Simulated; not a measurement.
BaF2 (P6₃/mmc, No. 194, 6 atoms in the cell; start mp-8644; a measured phase of this formula has another space group): properties by level of theory

```tsv
level (code)	lattice parameter a (Å)	c axis length (Å)	cohesive energy (eV/atom)
PBE	4.415	6.283	5.16
PBEsol	4.357	5.996	5.41
PBE-D3(BJ)	4.401	6.124	5.31
r²SCAN+rVV10	4.389	5.912	5.49
```

Caveats: the relaxation could not lower the start's symmetry, so the cell can be a saddle point above a distorted one (PBE, PBEsol, PBE-D3(BJ), r²SCAN+rVV10). The program's density-functional and Hartree–Fock values are scalar-relativistic unless marked +SOC, with PAW data made under PBE.

Free atoms are spin-polarised, in the lowest state found; at levels without +SOC their spin–orbit coupling is left out.

The computed numbers hold no vibrational or temperature effects.

A start named mp-… is a Materials Project structure, which need not be a measured phase.

The program is a code for electronic structure.
